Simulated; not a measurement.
## Computed paths: interstitial H in ZnF2 (P4_2/mnm), charge state +1

Defect migration in ZnF2 (P4_2/mnm): interstitial H, charge state +1. All values below come from PBE, PAW (plane waves to 420 eV).

Settings: 72 host sites, the relaxed PBE lattice, the Γ point alone, smearing 0.01 eV, spin-restricted, no image-charge correction. Energies are static. The charge state is imposed; whether it is stable for some Fermi level was not computed. Sites that were not tried may lie lower.

Barriers: single points on a 2×2×2 k-point mesh shifted by half a step at the bands' geometries.

| Route | Start site over the lowest site run (eV) | Hop (Å) | Forward barrier (eV) | Backward barrier (eV) | Neighbours at the start | Neighbours at the saddle | Saddle order | Forward, on the band's own sampling (eV) |
|---|---|---|---|---|---|---|---|---|
| several atoms move together, H the farthest | 0.00 | 1.07 | 0.23 | 0.06 | F at 1.15, F at 1.18 Å | F at 0.98, F at 1.74, F at 2.09 Å | not checked | 0.24 |

Paths come from climbing-image nudged elastic band runs.   A further band (several atoms move together, H the farthest, 1.23 Å) gave 0.094 eV forward on its own sampling, 0.27 eV above the lowest site run, but a shoulder points to a second hump between its images, so it is not taken as a result. A further band (several atoms move together, H the farthest, 1.66 Å) gave 0.39 eV forward on its own sampling, 0.56 eV above the lowest site run, but a shoulder points to a second hump between its images, so it is not taken as a result.

The whole set of runs took about 2.3 core-hours (a rough figure).
